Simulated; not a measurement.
Structures of equal composition on the (0001) surface of hcp Co, ferromagnetic: a layer of Rh in place of the second plane; a layer of Rh in place of the third plane. The slabs share one bottom face, and each structure is named by its start. These are constructed structures in small cells; real faces may alloy, dewet or reconstruct in larger ones, and not all known structures of the face are among them. Slabs of about 10 Å, Fermi-Dirac smearing of 0.1 eV. Bottom of the slabs: a bare face, its two planes held. Relaxed from the named starts with such symmetry as they have, on meshes of like density; energies extrapolated to zero smearing; spin only where a row says so; no spin-orbit coupling, no U. Brackets mark spin-polarised runs, whose order is one that fits the cell. Where a second, spin-polarised start was run, the lower counts.

These are PBE (plane waves to 420 eV, PAW) values and carry that method's errors.

**Question.** Rank these by energy per 1x1 cell (lowest first), as PBE gives it.

**Answer.** a layer of Rh in place of the third plane (0.000 eV [spin, 8.9 μB a cell]), a layer of Rh in place of the second plane (0.091 eV [spin, 9.0 μB a cell])
